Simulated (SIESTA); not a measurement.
Input and output of a relaxation of cell and atoms for H₄BrN (P-43m, 6 atoms in the cell) (SIESTA).

Method: GGA PBEsol, numerical atomic orbitals DZP, PseudoDojo PBEsol standard norm-conserving potentials (rewritten from UPF to PSML) (SIESTA 5.4.2).

```xyz
6
Lattice="4.0001 0.0000 0.0000 0.0000 4.0001 0.0000 0.0000 0.0000 4.0001" Properties=species:S:1:pos:R:3 pbc="T T T"
H      0.5969     0.5969     3.4032
H      0.5969     3.4032     0.5969
H      3.4032     3.4032     3.4032
H      3.4032     0.5969     0.5969
Br     2.0000     2.0000     2.0000
N      0.0000     0.0000     0.0000
```

Reference input (self-consistent single point, DFT, GGA PBEsol, numerical atomic orbitals DZP, PseudoDojo PBEsol standard norm-conserving potentials (rewritten from UPF to PSML)): XC.functional = GGA; XC.authors = PBEsol; potentials = PseudoDojo PBEsol standard; PAO.BasisSize = DZP; PAO.EnergyShift = 0.01 Ry; MeshCutoff = 400 Ry; kgrid.MonkhorstPack = 4 4 4; OccupationFunction = FD; ElectronicTemperature = 10 K; MaxSCFIterations = 150; SCF.Mixer.Method = Pulay; SCF.Mixer.Weight = 0.1. This run's input differs from it in these lines:

```diff
@@ -46,2 +46,7 @@
 Diag.ParallelOverK           true
+MD.TypeOfRun                 FIRE
+MD.Steps                     40
+MD.MaxForceTol               0.02 eV/Ang
+MD.VariableCell              true
+MD.MaxStressTol              0.05 GPa
 WriteForces                  true
```

The program printed (abridged):

```
        iscf     Eharris(eV)        E_KS(eV)     FreeEng(eV)     dDmax    Ef(eV) dHmax(eV)
   scf:    1     -779.695228     -773.549131     -773.549131  1.976119 -3.127660  4.357089
   scf:    2     -773.947021     -773.756806     -773.756806  0.017319 -2.865764  3.295270
   scf:    3     -774.139739     -774.032756     -774.032756  0.061238 -2.056595  0.378349
   scf:    4     -774.042525     -774.039512     -774.039512  0.028061 -2.017050  0.103563
   scf:    5     -774.037542     -774.038691     -774.038691  0.001858 -2.052655  0.250244
   scf:    6     -774.040404     -774.039838     -774.039838  0.005387 -1.950783  0.007608
   scf:    7     -774.039840     -774.039839     -774.039839  0.000419 -1.952664  0.004997
   scf:    8     -774.039842     -774.039841     -774.039841  0.000315 -1.953223  0.000418
mix: Pulay -- inversion failed, > SVD [rank/size] 5 / 7
   scf:    9     -774.039841     -774.039841     -774.039841  0.000024 -1.953247  0.000212
SCF Convergence by DM+H criterion
max |DM_out - DM_in|         :     0.0000236429
max |H_out - H_in|      (eV) :     0.0002124574
SCF cycle converged after 9 iterations

Using DM_out to compute the final energy and forces

siesta: E_KS(eV) =             -774.0398

siesta: E_KS - E_eggbox =      -774.0398

siesta: Atomic forces (eV/Ang):
     1    0.614256    0.614256   -0.614256
   [... lines left out ...]
siesta: Pressure (static):          9.33388484  kBar
siesta: Pressure (total):          9.33388484  kBar
No target stress found, assuming hydrostatic MD.TargetPressure.
Target stress (kBar)
outcell: Cell volume (Ang**3)        :     58.2034
        iscf     Eharris(eV)        E_KS(eV)     FreeEng(eV)     dDmax    Ef(eV) dHmax(eV)
siesta: Pressure (static):          1.25782018  kBar
siesta: Pressure (total):          1.25782018  kBar
   [... lines left out ...]
outcell: Cell angles (23,13,12) (deg):     90.0000     90.0000     90.0000
outcell: Cell volume (Ang**3)        :     58.2034

siesta: Program's energy decomposition (eV):
siesta: FreeEng =      -774.150744

siesta: Stress tensor (static) (eV/Ang**3):
siesta:    -0.000785   -0.000000   -0.000000
siesta:    -0.000000   -0.000785   -0.000000
siesta:    -0.000000   -0.000000   -0.000785

siesta: Constrained stress tensor (static) (eV/Ang**3):
siesta:    -0.000785   -0.000000   -0.000000
siesta:    -0.000000   -0.000785   -0.000000
siesta:    -0.000000   -0.000000   -0.000785

siesta: Cell volume =         58.203419 Ang**3

siesta: Pressure (static):
siesta:                Solid            Molecule  Units
siesta:           0.00000855          0.00000508  Ry/Bohr**3
siesta:           0.00078507          0.00046654  eV/Ang**3
siesta:           1.25782018          0.74748413  kBar
```

The relaxation ended unconverged. 

The starting cell comes from a database of computed structures (which also holds hypothetical and non-ambient phases and stackings), without a prior relaxation at this level. Values carry the incompleteness of an atom-centred basis.

Cost on one core of a shared machine: roughly 5 min.
